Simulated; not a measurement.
Consider InAgTe₂ in the chalcopyrite structure (space group I-42d, No. 122; a = 6.569 Å, c = 12.999 Å). Axes: x, y, z lie along a, b, c of the conventional cell.

Structures relaxed with PBE (PAW; 420 eV plane waves; without spin-orbit coupling).

Base:

Simulated powder pattern, Cu Kα1, λ = 1.54056 Å (kinematic, ideal powder, no thermal factors, no anomalous dispersion; the 10 strongest lines at most, above 2 %, up to 2θ = 90°):

| 2θ (°) | I/Imax (%) | hkl |
|---|---|---|
| 23.52 | 100 | (112) |
| 38.74 | 27 | (220) |
| 38.96 | 53 | (204) |
| 45.82 | 33 | (312) |
| 46.20 | 16 | (116) |
| 55.95 | 8.9 | (400) |
| 61.82 | 13 | (316) |
| 70.27 | 18 | (424) |
| 70.70 | 8.7 | (228) |
| 75.12 | 7.3 | (512) |

One thing is altered: tensor shear ε_xz = +1.60 % (engineering shear γ = 0.0320); the atoms relax in the strained cell.

After the change:

Simulated powder pattern, Cu Kα1, λ = 1.54056 Å (kinematic, ideal powder, no thermal factors, no anomalous dispersion; the 10 strongest lines at most, above 2 %, up to 2θ = 90°):

```csv
2θ (°),d (Å),I/Imax (%),hkl
23.27,3.819,97,(112)
23.78,3.738,100,(1 1 -2)
38.32,2.347,27,(204)
38.75,2.322,53,(220)
38.96,2.310,52,(024)
39.62,2.273,25,(2 0 -4)
45.41,1.996,17,(312)
45.68,1.984,18,(132)
45.79,1.980,17,(116)
69.85,1.345,18,(228)
```

The indices refer to the base's conventional cell; one index is shown for lines that coincide. The space group is now C2 (No. 5).

Stability against distortions was not tested. The final runs are not spin-polarised.
